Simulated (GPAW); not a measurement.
Input and output of a self-consistent single point for a (111) slab of WC (cut from a parent of space group no. 187; 8 atoms in the cell) (GPAW).

Method of the run: PBE, GPAW PAW datasets PBE (gpaw-data 1.0.1) (plane waves; GPAW 25.7.0).

The change in words: lattice scaled in the plane by 0.98. Reference geometry:
```
CELL_PARAMETERS angstrom
      4.06927     0.00000     0.00000
      0.93552     3.96028     0.00000
      0.00000     0.00000    14.54020
ATOMIC_POSITIONS crystal
  W  0.41605 0.41605 0.38848
  W  0.81170 0.81170 0.47770
  W  0.20734 0.20734 0.56691
  W  0.60298 0.60298 0.65613
  C  0.88490 0.55157 0.34387
  C  0.28054 0.94721 0.43309
  C  0.67618 0.34285 0.52230
  C  0.07182 0.73849 0.61152
```

Reference input (self-consistent single point, DFT PBE, plane waves, GPAW PAW datasets PBE (gpaw-data 1.0.1)): mode = pw; ecut = 900 eV; xc = PBE; kpts = 5 5 1; mesh shift (steps) = 0 0 0; occupations.name = fermi-dirac; occupations.width = 0.05 eV; nbands = -16; convergence.density = 1e-05 e/electron; convergence.energy = 1e-05 eV/electron; symmetry.symmorphic = false; symmetry.tolerance = 0.0005. This run's input differs from it in these lines:

```diff
@@ -5,13 +5,13 @@
 atoms = Atoms(['W', 'W', 'W', 'W', 'C', 'C', 'C', 'C'],
-              cell=[[4.069272, 0.000000, 0.000000],
-                    [0.935520, 3.960276, 0.000000],
+              cell=[[3.987887, 0.000000, 0.000000],
+                    [0.916810, 3.881070, 0.000000],
                     [0.000000, 0.000000, 14.540200]],
-              positions=[[2.082259, 1.647685, 5.648606],
-                         [4.062365, 3.214536, 6.945795],
-                         [1.037679, 0.821112, 8.242999],
-                         [3.017779, 2.387959, 9.540203],
-                         [4.116896, 2.184354, 4.999997],
-                         [2.027730, 3.751205, 6.297201],
-                         [3.072315, 1.357777, 7.594405],
-                         [0.983144, 2.924628, 8.891594]],
+              positions=[[2.040614, 1.614731, 5.648606],
+                         [3.981118, 3.150245, 6.945795],
+                         [1.016925, 0.804689, 8.242999],
+                         [2.957424, 2.340200, 9.540203],
+                         [4.034558, 2.140666, 4.999997],
+                         [1.987176, 3.676181, 6.297201],
+                         [3.010869, 1.330621, 7.594405],
+                         [0.963482, 2.866135, 8.891594]],
               pbc=True)
```

Output (repeated stretches shortened):

```
     iter     time        total  log10-change:
                         energy   eigst   dens
iter:   1 --:--:--   -84.802177
iter:   2 --:--:--   -81.055668   -0.83  -0.91
iter:   3 --:--:--   -77.190374   -0.83  -0.99
iter:   4 --:--:--   -75.737959   -0.77  -1.16
iter:   5 --:--:--   -76.120021   -1.39  -1.40
   [... 6 lines left out ...]
iter:  12 --:--:--   -75.439294   -3.89  -2.42
iter:  13 --:--:--   -75.437306   -3.91  -2.49
iter:  14 --:--:--   -75.436891   -3.91  -2.60
iter:  15 --:--:--   -75.436239   -4.33  -2.81
iter:  16 --:--:--   -75.436300c  -4.82  -2.98
iter:  17 --:--:--   -75.436320c  -5.62  -3.23
iter:  18 --:--:--   -75.436302c  -5.90  -3.26
iter:  19 --:--:--   -75.436189c  -5.19  -3.31
iter:  20 --:--:--   -75.436195c  -6.04  -3.61
iter:  21 --:--:--   -75.436209c  -6.34  -3.70
iter:  22 --:--:--   -75.436200c  -6.75  -3.88
iter:  23 --:--:--   -75.436189c  -6.77  -4.02
iter:  24 --:--:--   -75.436193c  -7.61c -4.18
iter:  25 --:--:--   -75.436193c  -7.53c -4.24
iter:  26 --:--:--   -75.436198c  -7.88c -4.35
iter:  27 --:--:--   -75.436199c  -8.39c -4.51
iter:  28 --:--:--   -75.436200c  -7.85c -4.55
iter:  29 --:--:--   -75.436200c  -8.52c -4.77
iter:  30 --:--:--   -75.436201c  -8.78c -4.85
iter:  31 --:--:--   -75.436201c  -9.26c -5.08c
Converged after 31 iterations.

Dipole moment: (0.922068, 5.179040, 0.329390) |e|*Ang

Energy contributions relative to reference atoms: (reference = -1759197.199082)

Kinetic:        +29.863360
Potential:      -39.499644
External:        +0.000000
XC:             -65.883880
Entropy (-ST):   -0.051107
Local:           +0.109516
SIC:             +0.000000
--------------------------
Free energy:    -75.461754
Extrapolated:   -75.436201

Showing only first 2 kpts
 Kpt  Band  Eigenvalues  Occupancy
  0    34      1.98846    1.99999
  0    35      2.64457    0.85807
  0    36      3.12874    0.00009
  0    37      3.26856    0.00001

  1    34      2.12850    1.99991
  1    35      2.57033    1.53675
  1    36      2.87608    0.01455
  1    37      3.20721    0.00002

Fermi level: 2.63029

No gap
   [... lines left out ...]
  2 W     0.28721   -0.72088    0.37383
  3 W    -0.09895    0.62989   -2.20915
  4 C    -0.20665   -1.10741    1.44214
  5 C     0.61270    0.28228    0.78778
  6 C    -0.46405    0.50941    0.91077
  7 C     0.33114   -0.22167    0.65355

Stress tensor:
     0.024260     0.008799    -0.006528
     0.008799     0.015054    -0.002983
    -0.006528    -0.002983     0.021781
Stress (GPa, Voigt): [ 3.887   2.4119  3.4897 -0.478  -1.0459  1.4098]
```

The run converged in 31 iterations. GPAW prints stress with tension positive. Against the reference run the free energy drops by 43.8 meV/atom and the largest force goes from 2.909 to 2.299 eV/Å.

At such cutoffs GPAW's stress carries a finite-basis (Pulay) error, which enters relaxed cells too; its log prints stress with tension positive.

The starting cell comes from a database of computed structures (which also holds hypothetical and non-ambient phases and stackings), without a prior relaxation at this level. The slab is cut from that crystal, and its faces are unrelaxed. Its lattice was rescaled in the plane by a random factor within 2.5 % of one. For this run, on top of that: lattice scaled in the plane by 0.98. Spin polarisation is off. The two faces of this cut differ, and no dipole correction was used. Forces in this geometry exceed 1 eV/Å.

Cost on one core of a shared machine: roughly 3 min.
